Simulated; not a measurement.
Start of a relaxation of TiSe2 on GaS (TiSe2 octahedral (1T); facing atoms over hollows or bridges; layers strained to one cell):

```
CELL_PARAMETERS angstrom
      3.59134     0.00000     0.00000
     -1.79567     3.11019     0.00000
      0.00000     0.00000    28.84000
ATOMIC_POSITIONS crystal
  S  0.66667 0.33333 0.31207
  Ga 0.33333 0.66667 0.34986
  Ga 0.33333 0.66667 0.43516
  S  0.66667 0.33333 0.47295
  Se 0.33333 0.66667 0.58044
  Ti 0.00000 0.00000 0.63419
  Se 0.66667 0.33333 0.68793
```

Method: PBE+D3(BJ) (plane waves to 420 eV, PAW). No spin–orbit coupling; the runs are not spin-polarised. Its k-point mesh 15×15×1, Fermi–Dirac width 0.05 eV. A dipole correction is on.

Held fixed: the whole cell; free forces relaxed under 0.012 eV/Å.

Q: What does it relax into, and how much energy is released?

A: The energy falls by 0.015 eV, and the end has space group P3m1, which the start had and the run cannot lower; the largest move of an atom within the cell is 0.117 Å (Se7).

```
CELL_PARAMETERS angstrom
      3.59134     0.00000     0.00000
     -1.79567     3.11019     0.00000
      0.00000     0.00000    28.84000
ATOMIC_POSITIONS crystal
  S  0.66667 0.33333 0.31441
  Ga 0.33333 0.66667 0.35228
  Ga 0.33333 0.66667 0.43720
  S  0.66667 0.33333 0.47494
  Se 0.33333 0.66667 0.57882
  Ti 0.00000 0.00000 0.63108
  Se 0.66667 0.33333 0.68387
```
